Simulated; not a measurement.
## ZrSi (model structure, started from the WC type, P-6m2, No. 187, 2 atoms in the cell): properties by level of theory

```tsv
level (code)	lattice parameter a (Å)	c axis length (Å)	formation enthalpy (eV/atom)
PBE	3.136	(withheld)	-0.399
PBEsol	3.078	4.394	-0.472
PBE-D3(BJ)	(withheld)	4.391	-0.474
```

Some entries are withheld; supply them.


- PBE, c axis length (Å): 4.385
- PBE-D3(BJ), lattice parameter a (Å): 3.069

The program's density-functional and Hartree–Fock values are scalar-relativistic unless marked +SOC, with PAW data made under PBE.

The computed numbers hold no vibrational or temperature effects.

A model structure was made by putting elements into a prototype or built by hand; it is no filed structure, need not be a known phase, and can be a saddle point held by its symmetry.
